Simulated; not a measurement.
# How far PBE and PBEsol part for NbP

Start from NbP (space group I4_1md, No. 109; a = 3.3471 Å, c = 11.4265 Å).

(Cell as relaxed with PBE.)

Levels (PAW, earlier PAW set): PBE (420 eV, no spin-orbit coupling); PBEsol (420 eV, no spin-orbit coupling).

Each level relaxes its own structure.

```tsv
quantity	PBE	PBEsol
volume per atom	16.00 Å³	15.56 Å³
lattice parameter a	3.347 Å	3.321 Å
lattice parameter c	11.427 Å	11.287 Å
band gap	zero	zero
```

PBE's volume per atom lies 0.44 Å³ above PBEsol's (2.9 %); PBE's lattice parameter a lies 0.0266 Å above PBEsol's (0.8 %); PBE's lattice parameter c lies 0.1392 Å above PBEsol's (1.2 %); the two agree on the band gap. Neither level is exact; PBEsol is the comparison here, not a measurement.

No phonon test of stability was made. All final runs are without spin polarisation. The zero gap is expected: NbP is a Weyl semimetal.
